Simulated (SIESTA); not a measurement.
Band structure of LaF3 (P1, 8 atoms in the cell).

```xyz
8
Lattice="4.1499 0.0000 0.0000 -2.0749 3.5939 0.0000 0.0000 0.0000 7.3265" Properties=species:S:1:pos:R:3 pbc="T T T"
La     2.0985     1.2171     5.4874
La    -0.0195     2.3737     1.8517
F      0.0271     2.3931     6.7522
F      2.0625     1.2357     0.5988
F      2.0487     1.2244     3.0715
F      0.0120     2.3859     4.2257
F     -0.0027     0.0019     1.8230
F     -0.0019    -0.0502     5.4957
```

Level of theory: GGA PBEsol, numerical atomic orbitals DZP, PseudoDojo PBEsol standard norm-conserving potentials (rewritten from UPF to PSML) (SIESTA).

Settings: XC.functional = GGA; XC.authors = PBEsol; potentials = PseudoDojo PBEsol standard; PAO.BasisSize = DZP; PAO.EnergyShift = 0.005 Ry; MeshCutoff = 300 Ry; kgrid.MonkhorstPack = 4 4 2; OccupationFunction = FD; ElectronicTemperature = 580.23 K; MaxSCFIterations = 150; SCF.Mixer.Method = Broyden; SCF.Mixer.Weight = 0.2; SCF.Mixer.History = 8; SCF.DM.Tolerance = 1.0E-05.

The starting cell comes from a database of computed structures (which also holds hypothetical and non-ambient phases and stackings), without a prior relaxation at this level. Its atoms were displaced at random from the sites of space group no. 194. Values carry the incompleteness of an atom-centred basis.

Predict the gap along the standard path and the places of the band edges.

The gap along the path is 7.18 eV, from Γ to a point between L and H; the smallest direct gap on it is 7.39 eV.

Levels in eV from the top of the valence band on the path, bands 29 to 33:
```json
[
 {"point": "Γ", "29": "-0.65", "30": "-0.40", "31": "-0.34", "32": "0.00", "33": "7.39"},
 {"point": "M", "29": "-0.65", "30": "-0.50", "31": "-0.38", "32": "-0.22", "33": "7.61"},
 {"point": "K", "29": "-0.59", "30": "-0.43", "31": "-0.31", "32": "-0.19", "33": "7.29"},
 {"point": "A", "29": "-0.61", "30": "-0.55", "31": "-0.42", "32": "-0.36", "33": "7.78"},
 {"point": "L", "29": "-0.73", "30": "-0.62", "31": "-0.52", "32": "-0.47", "33": "7.53"},
 {"point": "H", "29": "-0.69", "30": "-0.66", "31": "-0.46", "32": "-0.28", "33": "7.19"}
]
```

Higher empty bands are left out: an atom-centred basis made for the valence describes them poorly.
